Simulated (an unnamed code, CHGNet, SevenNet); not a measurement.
## GaSe (R3m, No. 160, 4 atoms in the cell; start mp-11342; a measured phase of this formula has another space group): properties by level of theory

```tsv
level (code)	lattice parameter a (Å)	c axis length (Å)
CHGNet 0.3.0	(withheld)	24.212
SevenNet-0	3.821	26.083
SevenNet-l3i5	3.820	26.087
LDA (unnamed code)	3.714	(withheld)
PBE (unnamed code)	3.815	27.305
PBE-D3(BJ) (unnamed code)	(withheld)	23.806
```

Q: Some entries are withheld; supply them.

A: 
- CHGNet 0.3.0, lattice parameter a (Å): 3.827
- LDA (unnamed code), c axis length (Å): 23.454
- PBE-D3(BJ) (unnamed code), lattice parameter a (Å): 3.772

Caveats: the relaxation could not lower the start's symmetry, so the cell can be a saddle point above a distorted one (CHGNet 0.3.0, SevenNet-0, SevenNet-l3i5, PBE, PBE-D3(BJ)). The unnamed code's density-functional and Hartree–Fock values are scalar-relativistic unless marked +SOC, with PAW data made under PBE.

A start named mp-… is a Materials Project structure, which need not be a measured phase.
